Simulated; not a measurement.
Partial pair distribution functions of a relaxed model of amorphous alumina (Al₃₂O₄₈), broadened by 0.06 Å; density 2.86 g/cm³. Computed with PBE, scalar-relativistic without spin-orbit coupling (plane waves to 420 eV, PAW).

A CHGNet melt-quench gave the starting glass, which DFT then relaxed. O atoms were pushed apart under 1.9 Å during the dynamics, to hinder bonds among them. The hot cell started wider than the set density and was brought back towards it in steps. It is the lowest in DFT energy of 2 quenches. It is a model cell: composition and starting density were chosen by hand, and all elements were melted together. No dispersion term was used. Its density started from a set value of 2.97 and ended at 2.86 g/cm³. The quench (nominally 340 K/ps over its main leg) was far faster than any real one, so the model tends to hold more defects than a real film. One small periodic cell is one sample of the glass; other quenches scatter about these values. Volume and shape were free in the relaxation.

```csv
r (Å),g Al-O,g Al-Al,g O-O
1.50,0.00,0.00,0.00
1.60,0.33,0.00,0.00
1.70,4.00,0.00,0.00
1.80,9.29,0.00,0.00
1.90,5.14,0.00,0.00
2.00,1.64,0.00,0.00
2.10,0.32,0.00,0.00
2.20,0.02,0.00,0.00
2.30,0.00,0.00,0.10
2.40,0.00,0.00,0.94
2.50,0.08,0.03,1.23
2.60,0.14,0.39,1.12
2.70,0.11,1.02,1.83
2.80,0.21,1.27,3.25
2.90,0.38,1.43,3.51
3.00,0.49,2.29,2.94
3.10,0.50,3.35,1.48
3.20,0.50,3.74,0.98
3.30,0.74,2.42,0.93
3.40,1.06,1.52,0.72
3.50,1.09,0.82,0.54
3.60,1.19,0.48,0.71
3.70,1.14,0.27,0.73
3.80,1.14,0.42,0.59
3.90,1.29,0.63,0.45
4.00,1.33,0.52,0.31
4.10,1.69,0.47,0.22
4.20,1.65,0.50,0.35
4.30,1.56,0.85,0.48
4.40,1.56,0.91,0.70
4.50,1.44,0.89,0.81
4.60,1.39,0.69,1.09
4.70,1.03,0.69,1.25
4.80,0.63,0.69,1.28
4.90,0.52,0.85,1.46
```

Within 2.22 Å each Al has 4.41 O neighbours on average.
